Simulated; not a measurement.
## Unnamed-code run on AlV6Sb (Pm-3, 8 atoms in the cell): self-consistent single point

Computed with PBEsol, PAW files made with PBE (plane waves; the unnamed code).

Input as run:

Unnamed-code input:
```yaml
crystal:
  lattice:
    - [4.856810, 0.000000, 0.000000]
    - [0.000000, 4.856810, 0.000000]
    - [0.000000, 0.000000, 4.856810]
  atoms:
    - { symbol: Al, position: [0.500000, 0.500000, 0.500000] }
    - { symbol: V, position: [0.000000, 0.500000, 0.737460], spin: 2.0 }
    - { symbol: V, position: [0.000000, 0.500000, 0.262540], spin: 2.0 }
    - { symbol: V, position: [0.737460, 0.000000, 0.500000], spin: 2.0 }
    - { symbol: V, position: [0.262540, 0.000000, 0.500000], spin: 2.0 }
    - { symbol: V, position: [0.500000, 0.737460, 0.000000], spin: 2.0 }
    - { symbol: V, position: [0.500000, 0.262540, 0.000000], spin: 2.0 }
    - { symbol: Sb, position: [0.000000, 0.000000, 0.000000] }
kpoints:
  mp_grid:
    grid: [7, 7, 7]
    shift: [0.5, 0.5, 0.5]
hamiltonian:
  xc: pbesol
  pseudopotentials:
    paw: { folder: ./paw }
    kind: paw
magnetization:
  spin_polarized: true
scf:
  occupations:
    method: fermi_dirac
    width: 0.0073 Ry
output:
  forces: true
  eigenvalues: true
  stress: true
```

Log, with long lists cut:

```
WARN basis.ecutwfc = 420 eV, the default
WARN dft: RAYON_NUM_THREADS=1 ignored (pool sized by the plan → 1); use --threads N
Pseudopotentials: kind: paw
Pseudopotential: Al, paw, valence charge 3
Pseudopotential: V, paw, valence charge 13
Pseudopotential: Sb, paw, valence charge 15
Crystal: 8 atoms, lattice volume = 114.565 Å³
Basis set: ecut = 420 eV, 2205 PW (Γ), exchange–correlation on 72×72×72 points (8 copies of the dense FFT grid, shifted against one another)
Bands: 65, of which v1, the nominal top of the filled ones, is band 48 counted from 1 (47 counted from 0)
Symmetry: 24 space group operations
Space group: Pm-3 (ITA 200), of the structure as read, at distance tolerance 4.9e-5 Å
Magnetic group: BNS 200.14 (UNI 1516), of the structure as read, at distance tolerance 4.9e-5 Å
k-points: 24 of 343
PAW frozen core: Al, regenerated for the run's functional, and the local potential with it
PAW frozen core: V, regenerated for the run's functional, and the local potential with it
PAW frozen core: Sb, regenerated for the run's functional, and the local potential with it
Initial density: superposition of atomic densities (chi_scale 0.1, normalization cell)
Starting moments: Σ|m| = 12 μB on 6 of 8 sites
Initial wavefunctions: pseudopotential atomic-orbital guess
Eigensolver: davidson
Functional: x = pbesol(κ = 0.804, μ = 0.12345679012345678), c = pbesol(β = 0.046)
SCF iter   1: F=—  HF=-24250.063012 eV  |F-HF|=—  |Δ(HF+E_count)|=         —  Δρ=1.32e-1 (↑1.32e-1 ↓8.23e-2)  dr2=6.95e0  dr2_m=1.13e1  M=1.467 μB ∫|m|=1.973 μB  β_m=0.30  ethr=3.10e-3  ⟨swp⟩=6.1  Hψ=10448  notcnv=0
Mixer restart at iter 1: flushing history
all-band conjugate gradients solve this SCF's bands
preconditioner: auto → Kerker (q_TF=auto, 2.649 Å⁻¹)
spin=Collinear: Kerker preconditioning applied to the charge; magnetization (m = ρ↑ − ρ↓) channel mixes plain (no charge-response kernel on spin).
SCF iter   2: F=—  HF=-24246.116569 eV  |F-HF|=—  |Δ(HF+E_count)|=    3.95e0  Δρ=8.60e-2 (↑8.60e-2 ↓6.72e-2)  dr2=2.84e0  dr2_m=5.79e0  M=1.408 μB ∫|m|=1.773 μB  β_m=0.62  ethr=3.10e-3  ⟨swp⟩=2.0  Hψ=4881  notcnv=0  defer=62
   [... lines left out ...]
SCF iter   9: F=—  HF=-24246.124380 eV  |F-HF|=—  |Δ(HF+E_count)|=   2.67e-6  Δρ=4.61e-5 (↑3.86e-5 ↓4.61e-5)  dr2=1.89e-7  dr2_m=1.86e-6  M=0.005 μB ∫|m|=0.005 μB  β_m=0.99  ethr=1.48e-9  ⟨swp⟩=2.0  Hψ=5567  notcnv=0  defer=16
SCF iter  10: F=—  HF=-24246.124380 eV  |F-HF|=—  |Δ(HF+E_count)|=   2.88e-7  Δρ=6.70e-6 (↑5.71e-6 ↓6.70e-6)  dr2=1.01e-8  dr2_m=3.73e-8  M=0.001 μB ∫|m|=0.001 μB  β_m=1.00  ethr=1.97e-10  ⟨swp⟩=2.0  Hψ=5579  notcnv=0  defer=16
SCF iter  11: F=—  HF=-24246.124380 eV  |F-HF|=—  |Δ(HF+E_count)|=   8.47e-9  Δρ=8.30e-7 (↑8.30e-7 ↓7.48e-7)  dr2=2.36e-9  dr2_m=5.42e-11  M=-0.000 μB ∫|m|=0.000 μB  β_m=1.00  ethr=1.06e-11  ⟨swp⟩=2.1  Hψ=5390  notcnv=0  defer=16
SCF iter  12: F=-24246.124380 eV  HF=-24246.124380 eV  |F-HF|=3.27e-10  |Δ(HF+E_count)|=  3.09e-10  Δρ=3.28e-7 (↑2.57e-7 ↓3.28e-7)  dr2=3.13e-10  dr2_m=6.16e-12  M=-0.000 μB ∫|m|=0.000 μB  ethr=2.46e-12  ⟨swp⟩=2.9  Hψ=8921  notcnv=0
SCF 1 converged in 12 iterations: F = -24246.124380 eV  dr2 = 3.13e-10
the search or the solves at the SCF's close seem to have found levels that the self-consistency loop had missed (the run counts 2) …
WARN: the starting moments were not kept: the SCF closed with an absolute magnetisation of 2.5e-5 μB, where they sum to 12 μB in size (6 sites) …
SCF converged after 12 iterations
Magnetization: -0.0000 μB (48.0000 up, 48.0000 down)
Absolute magnetization: 0.0000 μB (∫|ρ↑−ρ↓|, with the PAW one-centre terms)
Spin contamination: 0.0000 ħ² per cell (⟨S²⟩ above its minimum at these occupations)
Per-site moments (μB) at R_I (Å): [(-8.779468524735261e-8, 1.1089460348331592), (-2.9074761411831483e-6, 0.951470934645), (-2.9074761412030896e-6, 0.951470934645), (-2.907476141566524e-6, 0.951470934645), (-2.907476141624097e-6, 0.951470934645), [...]
Free energy (F): -24246.124380 eV
Harris-Foulkes:  -24246.124380 eV  (|F-HF|=3.27e-10)
Internal energy: -24245.770847 eV  (E = F + TS)
E sigma→0 (E₀):  -24245.947614 eV
Entropy (-TS):   -0.353533 eV (-44.192 meV/atom)
Fermi energy:    15.637079 eV
--- Per-component energies (eV) ---
  E_band       = -992.718835
  E_kinetic    = 1968.295765
  E_local      = -7911.065644  (includes V_loc(G=0)·N_el)
  E_nonlocal   = 907.724287
  E_hartree    = 3340.768237
  E_xc         = -823.540012
  E_vxc        = -994.399658  (∫ρ·V_xc dr)
  E_paw        = -11526.665029  (= ΣΔE_a)
  E_vpaw       = -1644.818400  (= ΣTr[D̂ρ^β])
   [... lines left out ...]
  max |Σ_I F_I| component: 2.08e-17 eV/Å
--- Stress (GPa, compression-positive) ---
       -3.906365      -0.000000       0.000000
       -0.000000      -3.906365       0.000000
        0.000000       0.000000      -3.906365
  P = ⅓ Tr σ = -3.9064 GPa (-39.064 kbar)
  The stress holds the Pulay correction. Without it, at fixed plane waves, as pw.x and ABINIT print it: P = -4.0358 GPa
--- Band table (eV; the first three rows and the last of 48) ---
  k-point 0 ↑: bands = ["-47.9404", "-47.8905", "-47.8905", "-47.7124", "-47.7124", "-47.7120", "-22.4153", "-22.4153", "-22.3280", "-21.9859", "-21.9854", "-21.9854", "-21.7947", "-21.7848", "-21.7848", "-21.7299", "-21.7234", "-21.7234", [...]
  k-point 1 ↑: bands = ["-47.9327", "-47.8942", "-47.8807", "-47.7265", "-47.7124", "-47.7121", "-22.4116", "-22.3834", "-22.2782", "-21.9870", "-21.9789", "-21.9657", "-21.8079", "-21.7875", "-21.7755", "-21.7445", "-21.7246", "-21.7227", [...]
  k-point 2 ↑: bands = ["-47.9217", "-47.9011", "-47.8634", "-47.7486", "-47.7123", "-47.7122", "-22.4046", "-22.3843", "-22.1410", "-21.9890", "-21.9697", "-21.9373", "-21.8219", "-21.7844", "-21.7749", "-21.7578", "-21.7314", "-21.7252", [...]
  k-point 23 ↓: bands = ["-47.8574", "-47.8574", "-47.8574", "-47.7633", "-47.7633", "-47.7633", "-22.0550", "-22.0550", "-22.0550", "-21.9575", "-21.8988", "-21.8988", "-21.8988", "-21.8825", "-21.7625", "-21.7625", "-21.6732", "-21.6732", [...]
```

The run converged in 12 iterations.

The starting cell comes from a database of computed structures (which also holds hypothetical and non-ambient phases and stackings), without a prior relaxation at this level. Spin-orbit coupling is off. The starting moments vanished: the run ended non-magnetic, which need not be the lowest state. The program warned that a starting moment was not kept. With a pressure of about -4 GPa the cell is away from its equilibrium volume at this level. The unnamed code's pressure includes its estimate of the finite-basis (Pulay) stress.
